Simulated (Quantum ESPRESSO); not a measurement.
Output of a Quantum ESPRESSO run (abridged):

```
     G-vector sticks info
     --------------------
     sticks:   dense  smooth     PW     G-vecs:    dense   smooth      PW
     Sum         709     561    183                19163    13715    2421

     bravais-lattice index     =          -12
     lattice parameter (alat)  =       8.1921  a.u.
     unit-cell volume          =     400.9615 (a.u.)^3
     number of atoms/cell      =            8
     number of atomic types    =            4
     number of electrons       =        40.00
     number of Kohn-Sham states=           24
     kinetic-energy cutoff     =      40.0000  Ry
     charge density cutoff     =     200.0000  Ry
     scf convergence threshold =      1.0E-10
     mixing beta               =       0.7000
     number of iterations used =            8  plain     mixing
     Exchange-correlation= SLA  PZ   NOGX NOGC
                           (   1   1   0   0   0   0   0)

     crystal axes: (cart. coord. in units of alat)
               a(1) = (   1.000000   0.000000   0.000000 )
               a(2) = (   0.000000   0.659649   0.000000 )
               a(3) = (  -0.064563   0.000000   1.105633 )

     reciprocal axes: (cart. coord. in units 2 pi/alat)
               b(1) = (  1.000000 -0.000000  0.058395 )
               b(2) = (  0.000000  1.515958 -0.000000 )
               b(3) = (  0.000000  0.000000  0.904459 )

     ./mg_lda_v1.4.uspp.F.UPF
     Pseudo is Ultrasoft, Zval = 10.0
     Using radial grid of  821 points,  7 beta functions with:
     Q(r) pseudized with  8 coefficients,  rinner =    1.200   1.200   1.200
                                                       1.200   1.200

     ./si_lda_v1.uspp.F.UPF
     Pseudo is Ultrasoft + core correction, Zval =  4.0
     Using radial grid of  899 points,  6 beta functions with:
     Q(r) pseudized with  8 coefficients,  rinner =    0.900   0.900   0.900
                                                       0.900   0.900

     ./h_lda_v1.4.uspp.F.UPF
     Pseudo is Ultrasoft, Zval =  1.0
     Using radial grid of  615 points,  2 beta functions with:
     Q(r) pseudized with  8 coefficients,  rinner =    0.700

     ./o_lda_v1.2.uspp.F.UPF
     Pseudo is Ultrasoft + core correction, Zval =  6.0
     Using radial grid of  737 points,  5 beta functions with:
     Q(r) pseudized with  8 coefficients,  rinner =    0.900   0.900   0.900
                                                       0.900   0.900

     atomic species   valence    mass     pseudopotential
     Mg               10.00    24.30500     Mg( 1.00)
     Si                4.00    28.08500     Si( 1.00)
     H                 1.00     1.00800     H ( 1.00)
     O                 6.00    15.99900     O ( 1.00)

      2 Sym. Ops. (no inversion) found

   Cartesian axes

     site n.     atom                  positions (alat units)
         1        Mg     tau(   1) = (   0.4696672   0.3298243   0.5256069  )
         2        Si     tau(   2) = (   0.0008205   0.0000000   0.0027309  )
         3        H      tau(   3) = (   0.9451465   0.0000000   0.5715128  )
         4        H      tau(   4) = (   0.4026291   0.3298243   1.0740784  )
         5        O      tau(   5) = (   0.2037541   0.0000000   0.3417402  )
         6        O      tau(   6) = (   0.1926028   0.3298243   0.9502032  )
         7        O      tau(   7) = (   0.7600653   0.0000000   0.7282253  )
         8        O      tau(   8) = (   0.7650192   0.3298243   0.1176615  )

     number of k points=    40
                       cart. coord. in units 2pi/alat
        k(    1) = (   0.0000000   0.0000000   0.0000000), wk =   0.0208333
        k(    2) = (   0.0000000   0.0000000   0.2261148), wk =   0.0416667
        k(    3) = (   0.0000000   0.0000000  -0.4522296), wk =   0.0208333
   [... 37 lines left out ...]

     Dense  grid:    19163 G-vectors     FFT dimensions: (  40,  25,  45)

     Smooth grid:    13715 G-vectors     FFT dimensions: (  36,  24,  40)

     Initial potential from superposition of free atoms

     starting charge      39.6992, renormalised to      40.0000

     Self-consistent Calculation

     iteration #  1     ecut=    40.00 Ry     beta= 0.70
     Davidson diagonalization with overlap
     ethr =  1.00E-02,  avg # of iterations =  4.1

     total energy              =    -266.37600542 Ry
     estimated scf accuracy    <       1.07009293 Ry

     iteration #  2     ecut=    40.00 Ry     beta= 0.70
     Davidson diagonalization with overlap
     ethr =  2.68E-03,  avg # of iterations =  2.6

     total energy              =    -266.70169460 Ry
     estimated scf accuracy    <       0.75082700 Ry

     iteration #  3     ecut=    40.00 Ry     beta= 0.70
     Davidson diagonalization with overlap
     ethr =  1.88E-03,  avg # of iterations =  2.0

     total energy              =    -266.82731101 Ry
     estimated scf accuracy    <       0.01070615 Ry

   [... 7 blocks of this kind left out ...]

     iteration # 11     ecut=    40.00 Ry     beta= 0.70
     Davidson diagonalization with overlap
     ethr =  2.58E-11,  avg # of iterations =  2.0

     total energy              =    -266.83202241 Ry
     estimated scf accuracy    <          1.2E-09 Ry

     iteration # 12     ecut=    40.00 Ry     beta= 0.70
     Davidson diagonalization with overlap
     ethr =  2.97E-12,  avg # of iterations =  2.0

     End of self-consistent calculation

          k = 0.0000 0.0000 0.0000 (  1717 PWs)   bands (ev):

   -65.1779 -32.6505 -32.6166 -32.5933 -13.6473 -11.2032 -10.5857  -9.7693
    -1.9723  -0.3173   1.3502   2.6237   2.8447   3.3073   4.4043   4.4328
     5.7676   5.8392   6.2629   6.4202  11.1948  13.9096  15.2002  17.4518

          k = 0.0000 0.0000 0.2261 (  1718 PWs)   bands (ev):

   -65.1779 -32.6506 -32.6166 -32.5934 -13.5101 -11.4942 -10.6474  -9.6153
    -1.8582  -0.0224   1.5131   2.2703   2.9028   3.7186   4.0875   4.4111
     5.1293   5.6563   6.1779   6.4523  12.0144  14.1775  15.3980  17.4867

   [... 38 blocks of this kind left out ...]

     highest occupied, lowest unoccupied level (ev):     6.4697   11.1948

!    total energy              =    -266.83202241 Ry
     estimated scf accuracy    <          4.3E-11 Ry

     The total energy is the sum of the following terms:
     one-electron contribution =    -120.11563032 Ry
     hartree contribution      =      79.61038984 Ry
     xc contribution           =     -51.60117395 Ry
     ewald contribution        =    -174.72560798 Ry

     convergence has been achieved in  12 iterations

     Forces acting on atoms (cartesian axes, Ry/au):

     atom    1 type  1   force =    -0.00035487    0.00000000   -0.00153584
     atom    2 type  2   force =     0.00108474    0.00000000    0.00063435
     atom    3 type  3   force =     0.01329790    0.00000000   -0.01016131
     atom    4 type  3   force =     0.01116884    0.00000000    0.00625523
     atom    5 type  4   force =    -0.00108024    0.00000000   -0.00774534
     atom    6 type  4   force =    -0.01813721    0.00000000   -0.00183875
     atom    7 type  4   force =    -0.01316307    0.00000000    0.01865931
     atom    8 type  4   force =     0.00718390    0.00000000   -0.00426766

     Total force =     0.037852     Total SCF correction =     0.000007

          total   stress  (Ry/bohr**3)                   (kbar)     P=      -96.75
  -0.00060247   0.00000000  -0.00005624          -88.63        0.00       -8.27
   0.00000000  -0.00071625   0.00000000            0.00     -105.36        0.00
  -0.00005624   0.00000000  -0.00065427           -8.27        0.00      -96.25

   JOB DONE.
```

Problem. Write an input that gives this output.

Solution. Other spellings and defaults could give the same log, and not every line can be read from it. The input that was run (DFT, LDA (PZ), plane waves, GBRV 1.5 ultrasoft (LDA) pseudopotentials):

```fortran
&control
   calculation = 'scf'
   prefix = 'scf'
   outdir = './tmp/'
   pseudo_dir = './'
   tprnfor = .true.
   tstress = .true.
/
&system
   ibrav = -12
   celldm(1) = 8.1920572366
   celldm(2) = 0.659648677639
   celldm(3) = 1.107516643021
   celldm(5) = -0.058295737812
   nat = 8
   ntyp = 4
   ecutwfc = 40
   ecutrho = 200
   occupations = 'fixed'
   nbnd = 24
/
&electrons
   conv_thr = 1.0d-10
/
ATOMIC_SPECIES
Mg    24.3050  mg_lda_v1.4.uspp.F.UPF
Si    28.0850  si_lda_v1.uspp.F.UPF
H      1.0080  h_lda_v1.4.uspp.F.UPF
O     15.9990  o_lda_v1.2.uspp.F.UPF
ATOMIC_POSITIONS bohr
Mg    3.8475402389    2.7019398616    4.3058021742
Si    0.0067218136    0.0000000000    0.0223718029
H     7.7426940717    0.0000000000    4.6818658404
H     3.2983609800    2.7019398616    8.7989115887
O     1.6691649859    0.0000000000    2.7995548792
O     1.5778134643    2.7019398616    7.7841193642
O     6.2264980383    0.0000000000    5.9656631440
O     6.2670806831    2.7019398616    0.9638895799
K_POINTS automatic
4 6 4  0 0 0
```

The starting cell comes from a database of computed structures (which also holds hypothetical and non-ambient phases and stackings), without a prior relaxation at this level. With a pressure of about -10 GPa the cell is away from its equilibrium volume at this level.
